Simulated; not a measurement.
**Antifluorite Na2S**

All values below come from revPBE (plane waves, PAW).

Numerical settings: plane-wave cutoff 520 eV, 10×10×10 k mesh, Fermi–Dirac smearing 0.01 eV, scalar-relativistic PAW data made under PBE.

Cell (relaxed at this level):

```cif
data_Na2S
_chemical_formula_sum 'Na2 S1'
_space_group_name_H-M_alt 'P 1'
_space_group_IT_number 1
_cell_length_a 4.71222
_cell_length_b 4.71222
_cell_length_c 4.71222
_cell_angle_alpha 60.000
_cell_angle_beta 60.000
_cell_angle_gamma 60.000
loop_
_space_group_symop_operation_xyz
  'x, y, z'
loop_
_atom_site_label
_atom_site_type_symbol
_atom_site_fract_x
_atom_site_fract_y
_atom_site_fract_z
_atom_site_occupancy
Na1 Na 0.25000 0.25000 0.25000 1
Na2 Na 0.75000 0.75000 0.75000 1
S1 S 0.00000 0.00000 0.00000 1
```

```yaml
bulk_modulus: 25.3 GPa
band_gap: 2.50 eV (direct)
pressure derivative B′ of the bulk modulus: 4.2
```

Static lattice: no zero-point or thermal effects.
